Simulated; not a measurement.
A periodic model of amorphous C54Ti6:

```
CELL_PARAMETERS angstrom
      8.66714     0.00000     0.00000
      0.00000     8.66714     0.00000
      0.00000     0.00000     8.66714
ATOMIC_POSITIONS crystal
  C  0.08184 0.16528 0.60625
  C  0.02589 0.91429 0.74209
  C  0.04147 0.42920 0.20046
  C  0.75954 0.46848 0.20288
  C  0.63670 0.16846 0.50575
  C  0.34957 0.41088 0.13261
  C  0.09610 0.10869 0.44919
  C  0.34658 0.18950 0.31561
  C  0.16341 0.81880 0.72803
  C  0.87064 0.39812 0.81146
  C  0.71371 0.62282 0.74300
  C  0.70897 0.46178 0.78669
  C  0.14200 0.56471 0.23911
  C  0.99218 0.59141 0.67259
  C  0.87777 0.83630 0.74971
  C  0.55760 0.21141 0.11395
  C  0.25367 0.40605 0.60712
  C  0.68627 0.96293 0.08854
  C  0.71899 0.99670 0.93234
  C  0.43758 0.42561 0.86820
  C  0.59296 0.39853 0.88588
  C  0.08656 0.70729 0.28400
  C  0.00702 0.97888 0.38823
  C  0.54460 0.74332 0.42958
  C  0.29979 0.52262 0.23415
  C  0.61300 0.07556 0.18406
  C  0.62882 0.25711 0.97246
  C  0.93374 0.43584 0.95779
  C  0.49890 0.61595 0.51287
  C  0.21458 0.26529 0.92899
  C  0.33683 0.00409 0.84393
  C  0.06127 0.27294 0.23706
  C  0.86259 0.67962 0.70823
  C  0.32129 0.38909 0.96490
  C  0.75587 0.37884 0.32835
  C  0.43421 0.28441 0.19974
  C  0.45438 0.75566 0.75411
  C  0.01933 0.08149 0.73404
  C  0.73258 0.87909 0.81427
  C  0.10987 0.33466 0.63054
  C  0.71550 0.15101 0.88415
  C  0.62322 0.76650 0.29487
  C  0.89762 0.45933 0.10897
  C  0.61744 0.75733 0.78544
  C  0.67611 0.82289 0.17122
  C  0.41655 0.62574 0.65470
  C  0.26197 0.56397 0.64465
  C  0.18586 0.19712 0.32871
  C  0.32403 0.86189 0.77419
  C  0.05269 0.84087 0.33155
  C  0.98107 0.42755 0.67367
  C  0.27784 0.13014 0.88406
  C  0.13902 0.66180 0.67883
  C  0.68622 0.31859 0.45471
  Ti 0.83520 0.13468 0.32105
  Ti 0.81506 0.21373 0.66777
  Ti 0.50854 0.01175 0.38930
  Ti 0.49946 0.37193 0.61972
  Ti 0.99049 0.21541 0.97078
  Ti 0.53759 0.51858 0.29517
```

Computed with PBE, scalar-relativistic without spin-orbit coupling (plane waves to 420 eV, PAW). Neutral PBE cell at fixed geometry, which sets pressure and levels: sampling: a 2×2×2 Γ-centred mesh; Fermi-Dirac width 0.05 eV; no spin polarisation.

A CHGNet melt-quench gave the starting glass, which DFT then relaxed. The hot cell started wider than the set density and was brought back towards it in steps. It is the lowest in DFT energy of 2 quenches. It is a model cell: composition and starting density were chosen by hand, and all elements were melted together. No dispersion term was used. Its density started from a set value of 2.30 and ended at 2.39 g/cm³. The quench (nominally 660 K/ps over its main leg) was far faster than any real one, so the model tends to hold more defects than a real film. A cell of this size samples the disorder only roughly. The volume was free in the relaxation, at fixed shape.

Task: Give the pressure and the spacing of the highest filled and lowest empty levels.

Result: 
* **Pressure on a 2×2×2 Γ-centred mesh**: 0.14 GPa
* **Largest force and stress component on that mesh (the relaxation ran on one k-point at (1/4, 1/4, 1/4))**: 0.29 eV/Å and 1.5 GPa
* **Gap on a 2×2×2 Γ-centred mesh (PBE)**: none; the highest filled band reaches about 0.10 eV above the bottom of the next one

The levels at the Fermi energy are partly filled. A closed spacing in one fast-quenched cell at PBE doesn't show the material to be a metal.

Neighbours within C-C 1.70 Å, C-Ti 2.84 Å, Ti-Ti 3.54 Å count as bonded.

A PBE run started with 1 μB on atoms that lack a bond or may hold spare charge lost its moments; other starts weren't tried. That run used only the k-point at (1/4, 1/4, 1/4), where a gap of 0.35 eV is open, so it doesn't rule out moments on the 2×2×2 mesh.
